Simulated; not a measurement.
## PbF2: energy against strain

PbF2 (fluorite, Fm-3m, 18.007 Å³/atom at rest) under an equal strain ε in the (001) plane with the normal axis free, as in a coherent film. PBE in a plane-wave DFT program (PAW, default set), 420 eV, 10×10×10 Γ-centred mesh, Fermi-Dirac smearing 0.05 eV; ions are relaxed within the symmetry of each cell.

Here s stands for strain and y for E less E0.

```
strain (%)  E less E0 (meV/atom)
----------  --------------------
-3.00                          ?
-1.50                       2.67
-1.00                       1.20
-0.50                       0.30
0.00                        0.00
0.50                        0.30
1.00                        1.15
1.50                        2.63
```

**Question.** Fit y against s with a parabola, and predict the withheld value at s = -3.00.

**Answer.** Least squares gives y = 0.002 - 0.0157·s + 1.1762·s². Residuals (row less fit): -0.002, 0.006, -0.004, -0.002, 0.012, -0.012, 0.005; standard error 0.010 (degrees of freedom: 4). Twice the quadratic coefficient over the volume, 2 × 1.1762 meV × 10⁴ × 0.1602 / 18.007 Å³, is twice the biaxial elastic modulus of this plane = 209 ± 0.8 GPa. At the withheld row, y = 0.002 - 0.0157 × (-3.0) + 1.1762 × (-3.0)² = 10.635 meV/atom. The calculation gives 10.77 meV/atom, 0.135 meV/atom above the prediction (1.3 % of the range of y in the table). The row lies outside the fitted rows, so this is an extrapolation. From the scatter of the fitted rows alone, a prediction at this place has a standard error of 0.037 meV/atom, so the miss is 3.6 times that.

One order more, fitted to all 13 runs of the series, follows each within 0.01, so the miss is the next term of a smooth law. PbF2 is here the β form. Rows are the converged runs of the series near zero and its far end; series whose fitted rows scatter by over a few per cent of the range, as at a crossing or softening among them, aren't shown in this form. Most that stay on the fit to the last digits aren't either.
